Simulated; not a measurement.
Consider ScAl3 in the Cu3Au type structure (space group Pm-3m, No. 221; a = 4.072 Å; relaxed with 0.1 eV smearing). Axes: x, y, z lie along the cube axes.

Structures relaxed with Kohn–Sham DFT with the PBEsol functional, run with PAW and 420 eV plane waves, no spin-orbit coupling.

Base:

Simulated powder pattern, Cu Kα1, λ = 1.54056 Å (kinematic, ideal powder, no thermal factors, no anomalous dispersion; the 10 strongest lines at most, above 2 %, up to 2θ = 90°):

| 2θ (°) | I/Imax (%) | hkl |
|---|---|---|
| 21.81 | 6.8 | (100) |
| 31.03 | 5.4 | (110) |
| 38.25 | 100 | (111) |
| 44.46 | 48 | (200) |
| 50.04 | 2.3 | (210) |
| 64.68 | 29 | (220) |
| 77.71 | 34 | (311) |
| 81.87 | 9.7 | (222) |

After one change:

Simulated powder pattern, Cu Kα1, λ = 1.54056 Å (kinematic, ideal powder, no thermal factors, no anomalous dispersion; the 10 strongest lines at most, above 2 %, up to 2θ = 90°):

```csv
2θ (°),I/Imax (%)
21.81,4.4
30.57,3.7
37.87,100
43.09,17
44.46,31
63.64,20
64.68,9.5
75.53,12
77.46,22
80.92,9.7
```

What was done to the base?
A. uniaxial strain ε_zz = +3.00 %
B. uniaxial strain ε_zz = +1.20 %
C. uniaxial strain ε_zz = +2.40 %
D. uniaxial strain ε_zz = +1.80 %

A, uniaxial strain ε_zz = +3.00 %. Its volume per atom is 17.39 Å³ against 16.89 Å³, and its space group is P4/mmm (No. 123).

No phonon test of stability was made. All final runs are without spin polarisation.
